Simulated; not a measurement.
PBE against r2SCAN: hypothetical rock salt BeTe, x(Sn) = 0.5, 8 atoms, C2/m

Consider BeTe in the rock salt structure (space group Fm-3m, No. 225; a = 5.360 Å; a hypothetical phase, not in the database extracts checked).

(Cell as relaxed with PBE.)

Levels (PAW): PBE (420 eV, without spin-orbit coupling); r2SCAN (500 eV, scalar-relativistic without spin-orbit coupling).

Each level relaxes its own structure.

```tsv
base	PBE	r2SCAN
volume per atom	19.25 Å³	19.36 Å³
lattice parameter a	5.360 Å	5.370 Å
band gap	zero	zero
```

Perturbation: a fraction x = 0.5 of the Te sites is given to Sn, ordered in a cell of 8 atoms (starting symmetry C2/m) and fully relaxed.

| quantity | PBE | r2SCAN |
|---|---|---|
| deviation of the volume from the linear (Vegard-type) interpolation | -0.1 % | … |
| shortest interatomic distance | 2.557 Å | … |
| band gap | zero | … |

Question: Given the PBE results, estimate those of r2SCAN.

Answer: 
- deviation of the volume from the linear (Vegard-type) interpolation, r2SCAN: +0.3 %
- shortest interatomic distance, r2SCAN: 2.537 Å
- band gap, r2SCAN: zero

PBE's deviation of the volume from the linear lies 0.4 % below r2SCAN's; PBE's shortest interatomic distance lies 0.020 Å above r2SCAN's (0.8 %); the two agree on the band gap. Neither level is exact; r2SCAN is the comparison here, not a measurement.

These are small ordered cells, not random alloys; other orderings at the same x differ. Stability against distortions was not tested. The final runs are not spin-polarised.
